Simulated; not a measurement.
rock salt LiBr, (001) cell, strained to CdSe (held in plane at the lattice of CdSe): strain +4.10 and +4.10 % in plane, -3.01 % along the normal after relaxing.

```xyz
4
Lattice="4.0561 0.0000 0.0000 0.0000 4.0561 0.0000 0.0000 0.0000 5.3443" Properties=species:S:1:pos:R:3 pbc="T T T"
Li     0.0000     0.0000     0.0000
Br     2.0280     2.0280     0.0000
Li     2.0280     2.0280     2.6722
Br     0.0000     0.0000     2.6722
```

Methods: PBE (plane waves to 420 eV, PAW); HSE06 (plane waves to 420 eV, PAW). Geometries and values that name no level are of the first. Scalar-relativistic, without spin–orbit coupling; PBE gaps are too small against experiment. Its k-point mesh 8×8×6, Fermi–Dirac width 0.01 eV. HSE06 ran on meshes of its own (5×5×4); its edges and gaps are taken over the mesh and over extra points off it, mostly where PBE has its edges.

All levels ran on one geometry.

```json
[
 {"level": "PBE", "mesh": "8×8×6", "gap (eV)": "4.65", "valence edge over the mean potential (eV)": "0.42", "conduction edge (eV)": "5.08"},
 {"level": "HSE06", "mesh": "5×5×4", "gap (eV)": "…", "valence edge over the mean potential (eV)": "…", "conduction edge (eV)": "…"}
]
```

Q: Fill in the missing entries.

A: 
- HSE06, gap (eV): 5.85
- HSE06, valence edge over the mean potential (eV): -0.42
- HSE06, conduction edge (eV): 5.44
